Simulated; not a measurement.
**(Ge)5/(GaAs)1 zinc blende (110) superlattice on GaAs (the substrate's cell is 0.1 % off cubic on its mesh, so the two in-plane strains differ)**

A (110) superlattice of 5 layers of Ge and 1 of GaAs (both in the zinc blende type), in-plane lattice that of GaAs; the cell holds Ge10Ga1As1; the substrate's cell, relaxed on its own mesh, departs from cubic by 0.1 %.

Calculation: PBE (plane waves to 420 eV, PAW). Spin–orbit coupling is left out; PBE gaps are too small against experiment. Its k-point mesh 8×6×3, Fermi–Dirac width 0.01 eV.

| Quantity | Result |
|---|---|
| period | 12.26 Å |
| in-plane lattice vector | 4.064 Å |
| strain of bulk Ge held on this lattice, in plane and along the normal | -0.24 and -0.34 %, then +0.22 % |
| PBE gap of the superlattice over the mesh and listed points off it | closed, bands overlapping by 0.3 eV |

```
CELL_PARAMETERS angstrom
      4.06417     0.00000     0.00000
      0.00000     5.74176     0.00000
      0.00000     0.00000    12.26472
ATOMIC_POSITIONS crystal
  Ge 0.00000 0.00573 0.00278
  Ge 0.50000 0.25573 0.99858
  Ge 0.50000 0.49296 0.16754
  Ge 0.00000 0.74350 0.16653
  Ge 0.00000 0.99536 0.33350
  Ge 0.50000 0.24575 0.33350
  Ge 0.50000 0.49296 0.49946
  Ge 0.00000 0.74350 0.50046
  Ge 0.00000 0.00573 0.66421
  Ge 0.50000 0.25573 0.66842
  Ga 0.50000 0.50413 0.83350
  As 0.00000 0.75891 0.83350
```
